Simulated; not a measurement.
# A computed series for ZrS2: response to strain

Base system: ZrS₂ in the CdI2 type structure (space group P-3m1, No. 164; layered, stacked along the Cartesian z axis).

```
ZrS2
1.0
    3.57808     0.00000     0.00000
   -1.78904     3.09871     0.00000
    0.00000     0.00000     5.54013
Zr S
1 2
Cartesian
  0.00000   0.00000   0.00000
  0.00000   2.06581   1.46666
  1.78904   1.03290   4.07347
```

Cartesian axes are those of the cell as printed.

Strains are applied to the cell and any free atomic positions relax.

Calculations: DFT with PBEsol-D3(BJ), PAW potentials and a 420 eV plane-wave cutoff, scalar-relativistic without spin-orbit coupling.

Notes on the quantities. energy relative to the base: free energy F.

| uniaxial strain ε_xx (%) | energy relative to the base (meV/atom) |
|---|---|
| 0 | 0.0 |
| 0.5 | 0.2 |
| 1 | 0.9 |
| 1.5 | 2.0 |
| 2 | 3.6 |
| 2.5 | ? |
| 3 | 7.9 |

Task: Fit ΔE = Aε² + Bε³ (ε in %) to the rows shown and predict the withheld row.

Result: Least squares on the printed values gives A = 0.922 and B = -0.014 meV/atom (largest residual 0.0 meV/atom); this predicts 5.5 meV/atom, and the run gives 5.5 meV/atom, in agreement.

No phonon test of stability was made.
